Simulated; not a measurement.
Unnamed-code run on SrTe (I4mm, 2 atoms in the cell): self-consistent single point.

Level of theory: LDA (PW92), default PAW files made with PBE (plane waves; the unnamed code).

The change in words: 1 x 1 x 1 supercell, one Te atom moved by 0.02 angstrom along z. Reference geometry:
```yaml
crystal:
  lattice:
    - [0.00000, 3.33999, 3.33999]
    - [3.33999, 0.00000, 3.33999]
    - [3.33999, 3.33999, 0.00000]
  atoms:
    - { symbol: Sr, position: [0.00000, 0.00000, 0.00000] }
    - { symbol: Te, position: [0.50000, 0.50000, 0.50000] }
```

Reference input (self-consistent single point, DFT, LDA (PW92), plane waves, default PAW files made with PBE): basis.ecutwfc = 420 eV; kpoints.mp_grid.grid = 7 7 7; hamiltonian.xc = lda; hamiltonian.pseudopotentials = {kind: paw} (the program's default PAW files); scf.occupations.method = fermi_dirac; scf.occupations.width = 0.05 eV. This run's input differs from it in these lines:

Unnamed-code input:
```diff
@@ -7,3 +7,3 @@
     - { symbol: Sr, position: [0.000000, 0.000000, 0.000000] }
-    - { symbol: Te, position: [0.500000, 0.500000, 0.500000] }
+    - { symbol: Te, position: [0.502994, 0.502994, 0.497006] }
 basis:
```

Output (repeated stretches shortened):

```
SCF iter   1: F=—  HF=-10275.045761 eV  |F-HF|=—  |Δ(HF+E_count)|=         —  Δρ=4.22e-3  dr2=5.03e-3  ethr=1.77e-3  ⟨swp⟩=9.1  Hψ=4484  notcnv=0
all-band conjugate gradients solve this SCF's bands
preconditioner: auto → none
SCF iter   2: F=—  HF=-10275.044978 eV  |F-HF|=—  |Δ(HF+E_count)|=   7.83e-4  Δρ=1.91e-3  dr2=1.00e-3  ethr=1.94e-5  ⟨swp⟩=3.0  Hψ=1637  notcnv=0
SCF iter   3: F=—  HF=-10275.044968 eV  |F-HF|=—  |Δ(HF+E_count)|=   9.52e-6  Δρ=2.98e-4  dr2=6.78e-5  ethr=3.85e-6  ⟨swp⟩=1.0  Hψ=680  notcnv=0
SCF iter   4: F=—  HF=-10275.044958 eV  |F-HF|=—  |Δ(HF+E_count)|=   1.07e-5  Δρ=4.94e-5  dr2=2.95e-6  ethr=2.61e-7  ⟨swp⟩=3.0  Hψ=1200  notcnv=0
iter 5 did not close the SCF: its close was put off for the readings that it lacked (scf_convergence_deferred on its scf_iter line)
SCF iter   5: F=-10275.044957 eV  HF=-10275.044957 eV  |F-HF|=5.11e-8  |Δ(HF+E_count)|=   1.08e-6  Δρ=8.70e-6  dr2=7.33e-8  ethr=1.14e-8  ⟨swp⟩=3.0  Hψ=1218  notcnv=0
SCF iter   6: F=-10275.044957 eV  HF=-10275.044957 eV  |F-HF|=4.55e-9  |Δ(HF+E_count)|=   1.89e-8  Δρ=3.21e-6  dr2=7.24e-9  ethr=2.82e-10  ⟨swp⟩=4.9  Hψ=3286  notcnv=0
SCF 1 converged in 6 iterations: F = -10275.044957 eV  dr2 = 7.24e-9
Free energy (F): -10275.044957 eV
Internal energy: -10275.044957 eV  (E = F + TS)
E sigma→0 (E₀):  -10275.044957 eV
Fermi energy:    7.169699 eV
--- Forces (eV/Å), atoms counted from 1 ---
  atom   1  Sr     0.00000000     0.00000000     0.04403860
  atom   2  Te     0.00000000     0.00000000    -0.04403698
--- Stress (GPa, compression-positive) ---
       -2.368031       0.000000       0.000000
        0.000000      -2.368031       0.000000
        0.000000       0.000000      -2.353305
  P = ⅓ Tr σ = -2.3631 GPa (-23.631 kbar)
  The stress holds the Pulay correction. Without it, at fixed plane waves, as pw.x and ABINIT print it: P = -2.3791 GPa
```

The run converged in 6 iterations. Against the reference run the free energy hardly moves (within 1 meV/atom), the pressure moves little (-2.37 to -2.36 GPa), the largest force goes from 0.000 to 0.044 eV/Å and the gap on the mesh moves little (1.680 to 1.681 eV).

The starting cell has typed, rounded lattice constants, without a prior relaxation at this level. Its lattice was rescaled by up to half a per cent. For this run, on top of that: 1 x 1 x 1 supercell, one Te atom moved by 0.02 angstrom along z. Spin-orbit coupling is off. The unnamed code's pressure includes its estimate of the finite-basis (Pulay) stress.
